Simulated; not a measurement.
Surface energy of the (11-20) surface of wurtzite ZnO in its 1x1 cell (cut with top plane 2 O + 2 Zn, bottom plane 2 O + 2 Zn), outermost plane spacing 1.64 Å in the ideal cut, worked from total energies, which count from the potentials' own zero.

All values below come from PBE (plane waves to 420 eV, PAW).

Model: 32-atom slab, O16Zn16, 11.5 Å thick at the start, 5x5x1 mesh, Fermi-Dirac 0.025 eV, dipole correction, all atoms relaxed; symmetry of the start imposed; no spin, no spin-orbit, no U.

```tsv
quantity	value
slab, O16Zn16	-62186.2353 eV
bulk cell, O2Zn2, on the slab's in-plane mesh	-7773.6929 eV
area of one face	30.070 Å²
```

Problem. What surface energy follows, as the mean over the slab's two faces?

Solution. the slab holds N = 8 bulk cells, so E(slab) − N·E(bulk) = 3.308 eV. Divided by 2A = 60.14 Å² this is 55.0 meV/Å², and with 1 eV/Å² = 16.02 J/m², γ = 0.88 J/m².
